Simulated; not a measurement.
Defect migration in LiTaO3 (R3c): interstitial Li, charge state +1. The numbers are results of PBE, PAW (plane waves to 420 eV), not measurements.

Settings: 120 host sites, the relaxed PBE lattice, the Γ point alone, smearing 0.01 eV, spin-restricted, no image-charge correction. Energies are static. Spin-orbit coupling is left out. The charge state is imposed; whether it is stable for some Fermi level was not computed. Sites that were not tried may lie lower.

Barriers: single points on a 2×2×2 k-point mesh shifted by half a step along c at the bands' geometries.

The step: several atoms move together, Li the farthest. Atoms about the jump, Cartesian Å from the middle of the jump, before and after:

```tsv
atom	x0	y0	z0	x1	y1	z1
Li1	-1.30	0.75	-0.38	1.30	-0.75	0.38
O2	-0.35	-0.97	-0.99	-0.29	-0.98	-0.99
O3	0.27	0.92	1.32	0.34	0.84	1.31
O4	1.94	0.80	-1.00	1.90	0.73	-0.99
O5	-0.27	2.42	-1.00	-0.29	2.42	-0.99
Li6	-3.89	-0.75	0.38	-1.30	0.74	-0.38
Ta7	1.30	2.24	0.38	1.30	2.25	0.37
Ta8	1.30	-0.74	-1.95	1.30	-0.75	-2.13
O9	-2.03	-0.72	1.31	-1.93	-0.71	1.32
O10	0.37	0.52	-3.33	0.37	0.55	-3.36
Li11	1.30	-0.75	1.97	1.30	-0.75	2.46
Li12	1.30	2.24	-2.65	1.30	2.27	-2.67
Ta13	-1.29	-2.26	0.37	-1.30	-2.25	0.36
O14	-2.24	2.02	1.32	-2.23	2.01	1.32
Ta15	-1.30	0.74	2.69	-1.29	0.74	2.69
O16	0.35	-2.47	1.32	0.40	-2.38	1.31
O17	2.35	-2.06	-1.01	2.29	-2.01	-0.99
O18	-3.30	0.73	-0.99	-3.26	0.80	-1.00
O19	2.24	3.52	-1.00	2.24	3.49	-1.01
O20	2.96	2.01	1.32	2.95	2.02	1.32
Li21	3.89	0.74	-0.38	3.89	0.75	-0.38
Li22	-1.28	-2.27	-2.67	-1.32	-2.26	-2.67
Ta23	-1.28	3.74	-1.95	-1.31	3.73	-1.95
O24	3.27	-0.71	1.32	3.16	-0.72	1.31
O25	0.67	3.80	1.32	0.66	3.78	1.32
O26	-2.29	-0.60	-3.36	-2.31	-0.56	-3.32
O27	-1.92	2.28	-3.32	-1.94	2.29	-3.33
O28	-2.90	-2.01	-0.99	-2.85	-2.06	-1.01
```

Problem. Predict the transition state.

Solution. 
| atom | x | y | z |
|---|---|---|---|
| Li1 | 0.09 | 0.49 | -0.43 |
| O2 | -0.32 | -1.10 | -1.09 |
| O3 | 0.31 | 0.98 | 1.33 |
| O4 | 1.84 | 0.71 | -0.99 |
| O5 | -0.33 | 2.33 | -0.94 |
| Li6 | -1.87 | 0.78 | -0.10 |
| Ta7 | 1.38 | 2.38 | 0.42 |
| Ta8 | 1.41 | -0.88 | -2.07 |
| O9 | -1.89 | -0.67 | 1.25 |
| O10 | 0.37 | 0.48 | -3.33 |
| Li11 | 1.32 | -0.72 | 2.03 |
| Li12 | 1.30 | 2.18 | -2.66 |
| Ta13 | -1.28 | -2.28 | 0.36 |
| O14 | -2.33 | 2.00 | 1.31 |
| Ta15 | -1.29 | 0.76 | 2.70 |
| O16 | 0.36 | -2.46 | 1.33 |
| O17 | 2.35 | -2.15 | -1.02 |
| O18 | -3.41 | 0.81 | -1.02 |
| O19 | 2.20 | 3.51 | -1.02 |
| O20 | 2.98 | 2.07 | 1.35 |
| Li21 | 3.85 | 0.68 | -0.35 |
| Li22 | -1.29 | -2.23 | -2.66 |
| Ta23 | -1.30 | 3.69 | -1.90 |
| O24 | 3.26 | -0.71 | 1.32 |
| O25 | 0.64 | 3.83 | 1.35 |
| O26 | -2.33 | -0.59 | -3.31 |
| O27 | -1.92 | 2.26 | -3.30 |
| O28 | -2.88 | -2.06 | -1.00 |
It lies 1.06 eV above the start and 1.06 eV above the end. The saddle point's order was not checked.
